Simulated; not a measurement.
The reference is PbF₂ in the fluorite structure (space group Fm-3m, No. 225; a = 6.001 Å). Axes: x, y, z lie along the cube axes.

Calculations: plane-wave PAW DFT at the PBE level (unnamed code 420 eV), without spin-orbit coupling.

Strains are applied to the cell and any free atomic positions relax; under biaxial strain the out-of-plane vector relaxes too.

One change was made to it. Results:

The smallest direct gap is still 4.56 eV; the shortest interatomic distance drops by 0.0126 Å, from 2.598 Å to 2.586 Å.

What was done to the base?
A. biaxial strain +2.08 %, plane normal [111], relaxed out of plane
B. biaxial strain −0.83 %, plane normal [111], relaxed out of plane
C. biaxial strain −2.50 %, plane normal [111], relaxed out of plane

B, biaxial strain −0.83 %, plane normal [111], relaxed out of plane. For comparison, the shortest interatomic distance in the other runs: biaxial strain −2.50 %, plane normal [111], relaxed out of plane gives 2.562 Å; biaxial strain +2.08 %, plane normal [111], relaxed out of plane gives 2.567 Å.

With Pb present, leaving out spin-orbit coupling can change the band edges. Whether these cells are dynamically stable was not tested.
